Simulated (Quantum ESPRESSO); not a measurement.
Quantum ESPRESSO 7.5, DFT, PBE, plane waves, PseudoDojo 0.5 standard norm-conserving PBE (local tails restored to the Coulomb form): WSe2 sheet, 1x1, atoms displaced, 3 atoms. Basis and mesh were picked for this test and aren't claimed converged.

```json
{
  "cell": "3.28, 3.28, 17.34 Å; 90, 90, 120°",
  "distance_to_the_nearest_atom": "2.44 to 2.53 Å",
  "task": "scf",
  "k mesh": "5×5×1",
  "ecutwfc": "86 Ry",
  "ecutrho": "344 Ry",
  "occupations": "fixed",
  "conv_thr": "3e-09 Ry",
  "tprnfor": "true",
  "tstress": "false",
  "k-point pools (-nk)": "8",
  "mixing_mode": "plain (default)",
  "mixing_beta": "0.7 (default)",
  "mixing_ndim": "8 (default)",
  "k-points computed": "13",
  "bands": "23",
  "electrons": "46",
  "G-vectors of the density": "117625",
  "FFT grid": "40×40×200"
}
```

Settings of this run: diago_david_ndim = 2, diagonalization = rmm-davidson, diago_rmm_ndim = 2, diago_rmm_conv = false, diago_full_acc = false, diago_cg_maxiter = 20; 8 ranks.

```
SCF iteration  band solver's avg # of iterations (first pass)  estimated scf accuracy (Ry)
-------------  ----------------------------------------------  ---------------------------
1                                                         2.0                   0.07889010
2                                                         5.1                   0.19845165
3                                                         2.8                   0.00704189
4                                                         3.1                   0.01497963
5                                                         8.2                   0.08793463
6                                                         2.8                   0.12624614
7                                                         3.1                   0.01208969
8                                                         2.8                   0.00177517
9                                                         2.8                   0.01004052
10                                                        7.0                   0.06462117
11                                                        2.7                   0.07205969
12                                                        2.8                   0.10353001
13                                                        3.2                   0.02065306
14                                                        2.9                   0.00292456
…                                                           …                            …
51                                                        2.8                   0.00033390
52                                                        2.8                   0.00006627
53                                                        2.8                   0.00000135
54                                                        3.0                   0.00001764
55                                                        9.7                   0.00028846
56                                                        2.7                   0.00027337
57                                                        2.5                   0.00027757
58                                                        2.5                   0.00027689
…                                                           …                            …
93                                                        2.8                   0.00000118
94                                                        2.8                   0.00000070
95                                                        7.6                   0.00000007
96                                                        2.7                   0.00000010
97                                                        2.5                   0.00000008
98                                                        2.5                   0.00000008
99                                                        2.5                   0.00000007
100                                                       2.5                   0.00000014
```

It was not converged after the 100 iterations allowed.

Q: Which change of settings makes this cycle converge?

A: One answer among several that fit: diago_rmm_ndim = 6 (37 SCF iterations), all else kept. The other changes of this size gave: diago_rmm_ndim = 4 (default) (59). With more settings changed, the fewest of all runs of this system: diagonalization = paro, diago_rmm_ndim = 4 (default) (9). Counts are of single runs.
